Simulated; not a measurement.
Adsorption energy and surface dipole of H on the 1x1 (10-10) surface of wurtzite GaN (cut with top plane Ga + N), one in a 2x1 cell, started at the site 'top Ga #2' but ending as a bridge between two Ga atoms (1.98 Å from each), worked from the runs' numbers; total energies count from the potentials' own zero.

Host crystal: wurtzite GaN, with a band gap (PBE, scalar-relativistic without spin-orbit coupling).

Computed with RPBE, at the PBE geometry (plane waves to 420 eV, PAW).

Model: 33-atom slab, 9.3 Å thick at the start under the adsorbate (thin: gaps and levels are the slab's own), 3x4x1 mesh, Fermi-Dirac 0.01 eV, dipole correction, single point; on the structure that PBE left under its start's symmetry; spin-polarised, ending with about 1.0 μB a cell; orders that need a larger cell were not tried, no spin-orbit, no U, no dispersion correction. The program's check for a lower electronic state was not made. It is one chosen start, not shown to be the lowest state of the adsorbate.

```tsv
quantity	value
slab with the adsorbate	-66807.465 eV
clean slab, same cell and mesh	-66793.280 eV
reference, ½ H2(g)	-16.036 eV
area of the cell	33.75 Å²
change of the step from the bottom to the top vacuum level	0.228 eV
```

Problem. What is the adsorption energy against this reference?

Solution. E(slab + adsorbate) − E(slab) − E(reference) = 1.85 eV, so in this state the adsorbate is less stable than in the reference, at a coverage of 2.96 a nm².

Problem. What dipole does adsorption add to the slab along the outward normal (Helmholtz relation, ε₀ = 0.005526 e/(V·Å))?

Solution. p = −ε₀·A·ΔV = -0.042 e·Å = -0.20 D; its negative end points to the vacuum, which raises the vacuum level.
